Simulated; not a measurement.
Given:

```yaml
crystal:
  lattice:
    - [0.00000, 2.50093, 2.50093]
    - [2.50093, 0.00000, 2.50093]
    - [2.50093, 2.50093, 0.00000]
  atoms:
    - { symbol: Y, position: [0.00000, 0.00000, 0.00000] }
    - { symbol: N, position: [0.50000, 0.50000, 0.50000] }
```

No spin polarisation.

Calculations: PBEsol, no spin-orbit coupling. Settings: 12×12×12 k-points, 0.05 eV Fermi–Dirac smearing.

**Question.** Predict the pressure and electron mass.

**Answer.** 
```json
{
  "pressure": "-12.59 GPa",
  "electron_mass": "1.3 mₑ along k, 0.12 mₑ across (at X)"
}
```

The levels and masses belong to the bands next to the band gap. The cells carry an imposed strain or load. Masses are band curvatures over ±0.01 Å⁻¹ around the edge. Along k means along the line from Γ to the band edge. Whether these cells are dynamically stable was not tested. The cell was made from YN in the rock salt structure (space group Fm-3m, No. 225) by this change: isotropic strain +3.00 %.
